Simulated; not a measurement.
How the enthalpy of formation of rock-salt BN (model structure) moves with the method

No measured value is used here.

| level (code) | value (eV/atom) |
|---|---|
| LDA | 0.154 |
| PBE | [?] |
| rVV10 | 0.623 |
| r²SCAN | 0.557 |
| PBE0 | 0.587 |

Task: Some entries are withheld; supply them.

Result: 
- PBE, value (eV/atom): 0.578

LDA, PBE, rVV10, r²SCAN, PBE0: static-lattice energies at 0 K, against α-boron (thermochemical tables take β-boron) and N₂ gas. A second code gives values lower by about 0.08 eV per N atom, so small differences from other codes' values mean little. PBE0: hybrids on metals are sensitive to the k mesh and can open a false gap. Values are at the level's own equilibrium cell; PBE0 at the r²SCAN cell. The program's density-functional and Hartree–Fock values are scalar-relativistic unless marked +SOC, with PAW data made under PBE.

A model structure was made by putting elements into a prototype or built by hand; it is no filed structure, need not be a known phase, and can be a saddle point held by its symmetry.
